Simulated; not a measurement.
A computed series for hypothetical P4_2/mnm BAs: pressure series

Take BAs (space group P4_2/mnm, No. 136; a hypothetical phase, not in the database extracts checked) as the base.

Space group P4₂/mnm (No. 136); a = 5.889 Å, b = 5.889 Å, c = 3.389 Å, α = 90.00°, β = 90.00°, γ = 90.00°

```csv
atom,site,symmetry,x,y,z
B,4g,m.2m,0.1773,0.1773,0.5000
As,4f,m.2m,0.3186,0.3186,0.0000
```

Cell and atoms are relaxed at each pressure.

Levels (PAW): PBE (420 eV, scalar-relativistic without spin-orbit coupling); PBEsol (420 eV, scalar-relativistic without spin-orbit coupling).

The base cell above is that of PBE; each level relaxes its own structures.

```json
[
 {"case": "pressure −2 GPa", "shift of the gap caused by the change, PBE": "+0.05 eV", "shift of the gap caused by the change, PBEsol": "(withheld)"},
 {"case": "pressure −1 GPa", "shift of the gap caused by the change, PBE": "+0.02 eV", "shift of the gap caused by the change, PBEsol": "(withheld)"},
 {"case": "pressure 0.3 GPa", "shift of the gap caused by the change, PBE": "-0.01 eV", "shift of the gap caused by the change, PBEsol": "-0.01 eV"},
 {"case": "pressure 0.7 GPa", "shift of the gap caused by the change, PBE": "-0.02 eV", "shift of the gap caused by the change, PBEsol": "-0.02 eV"},
 {"case": "pressure 1.5 GPa", "shift of the gap caused by the change, PBE": "-0.04 eV", "shift of the gap caused by the change, PBEsol": "-0.04 eV"},
 {"case": "pressure 3 GPa", "shift of the gap caused by the change, PBE": "-0.07 eV", "shift of the gap caused by the change, PBEsol": "-0.07 eV"},
 {"case": "pressure 5 GPa", "shift of the gap caused by the change, PBE": "-0.12 eV", "shift of the gap caused by the change, PBEsol": "-0.12 eV"},
 {"case": "pressure 7.5 GPa", "shift of the gap caused by the change, PBE": "-0.17 eV", "shift of the gap caused by the change, PBEsol": "(withheld)"},
 {"case": "pressure 10 GPa", "shift of the gap caused by the change, PBE": "-0.22 eV", "shift of the gap caused by the change, PBEsol": "(withheld)"}
]
```

Task: Complete the table.

Result: 
- pressure −2 GPa, shift of the gap caused by the change, PBEsol: +0.05 eV
- pressure −1 GPa, shift of the gap caused by the change, PBEsol: +0.02 eV
- pressure 7.5 GPa, shift of the gap caused by the change, PBEsol: -0.17 eV
- pressure 10 GPa, shift of the gap caused by the change, PBEsol: -0.22 eV

The two levels differ by at most about 0.02 eV. They put the cases in the same order.

Load acts through the strain it causes; cell and atoms are relaxed under it. Stability against distortions was not tested. No other phases were tried under pressure.
